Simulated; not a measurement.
rutile SnO2: the defect O interstitial

Level of theory: PBE, PAW (plane waves to 420 eV). Cell: 72 sites, 2×2×3; final energies on a 2×2×2 shifted mesh. Site at the start: void with 4O nearest. Energies of charged states are corrected for periodic images (point charge plus alignment at distant sites). Dielectric constants: PBE linear response of the host. Host gap at this level: 0.68 eV. Finite-size and sampling errors can reach tenths of an eV here. Levels are measured in PBE's own, too narrow, gap. Spin–orbit coupling is left out. Each state is the lowest found from its start.

Formation energies E_f are given with the Fermi level at the valence-band maximum. Chemical conditions: O-rich (Δμ(O) = 0.00 eV; only phases computed here count, gases as isolated molecules at 0 K); Sn-rich (Δμ(O) = -2.31 eV, bounded by litharge SnO; only phases computed here count, gases as isolated molecules at 0 K). Reference phases: O: O2 molecule in a box.

The name describes the start; the neighbours show where the atoms ended.

Charges from +1 to −2 were run; one beyond them could lie lower near a band edge.

```csv
charge,moment (μB),largest move off a lattice site (Å),neighbours of the last O atom of the defect at the end (Å),image correction with alignment (eV),"E_f, O-rich (eV)","E_f, Sn-rich (eV)",above the lowest spin state (eV)
+1†,1.0,0.90,"O 1.42, Sn 2.16, Sn 2.20",0.25,–,–,0.00
0,not spin-polarised,0.76,"O 1.50, Sn 2.06, Sn 2.23",0.00,2.48,4.79,0.00
0,0.0,0.76,"O 1.50, Sn 2.06, Sn 2.23",0.00,2.48,4.79,0.00
−1†,1.0,1.04,"Sn 2.03, O 2.07, Sn 2.16, O 2.44",0.03,–,–,0.00
−2†,not spin-polarised,0.78,"Sn 2.11, Sn 2.24, Sn 2.27, O 2.42, O 2.42, O 2.50, O 2.54",0.30,–,–,0.00
−2†,0.0,0.77,"Sn 2.11, Sn 2.25, Sn 2.27, O 2.42, O 2.43, O 2.50, O 2.53",0.30,–,–,0.00
```

† Not settled in this cell, so no level is given: charge +1: a level filled in part, level within 0.1 eV of a band edge or past it; charge −1: a level filled in part, carriers not clearly localised, level within 0.1 eV of a band edge or past it; charge −2: carriers not clearly localised, level within 0.1 eV of a band edge or past it.

Starting moments that weren't kept: charge 0 began with 2 μB and ended with 0.0; charge −2 began with 2 μB and ended with 0.0.

Not the lowest form: the same atoms on another site or from another start ended lower, by 0.16 eV at charge −1. The energies above are those of this configuration alone.

Flagged in the runs: a doubtful potential alignment, a host whose relaxation on this sampling wasn't shown to rest, a strain field that reaches the edge of the cell.
